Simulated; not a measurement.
# Response to strain in CoSi

Start from CoSi (space group P2_13, No. 198; a = 4.431 Å; non-magnetic). Axes: x, y, z lie along the cube axes.

Strains are applied to the cell and any free atomic positions relax; under biaxial strain the out-of-plane vector relaxes too; under stress the whole cell relaxes.

All numbers come from PBE (plane waves to 420 eV, PAW, no spin-orbit coupling), earlier PAW set.

Notes on the quantities. energy relative to the base: free energy F; pressure: mean of the normal stresses, compression positive.

| case | energy relative to the base | space group | pressure | volume per atom |
|---|---|---|---|---|
| base | 0 meV/atom | P2_13 (No. 198) | 0.0 GPa | 10.88 Å³ |
| biaxial strain +1.30 %, plane normal [001], relaxed out of plane | +4.4 meV/atom | P2_12_12_1 (No. 19) | -3.2 GPa | 11.05 Å³ |
| uniaxial strain ε_yy = −1.27 % | +2.1 meV/atom | P2_12_12_1 (No. 19) | 2.9 GPa | 10.74 Å³ |
| uniaxial strain ε_zz = −4.59 % | +31 meV/atom | P2_12_12_1 (No. 19) | 12.1 GPa | 10.38 Å³ |
| uniaxial strain ε_zz = −1.66 % | ? | P2_12_12_1 (No. 19) | ? | 10.69 Å³ |
| tensor shear ε_xz = +2.24 % | +8.2 meV/atom | P2_1 (No. 4) | 0.3 GPa | 10.87 Å³ |
| uniaxial stress, 3 GPa tension along z | +1.2 meV/atom | P2_12_12_1 (No. 19) | – | 10.93 Å³ |

Task: What belongs in the blanks?

Result: 
- uniaxial strain ε_zz = −1.66 %, energy relative to the base: +3.6 meV/atom
- uniaxial strain ε_zz = −1.66 %, pressure: 3.9 GPa

Stability under load was not tested beyond the relaxation. Seeded moments were not kept for the base. All final runs are without spin polarisation.

The program is a quantum-chemistry and plane-wave code.
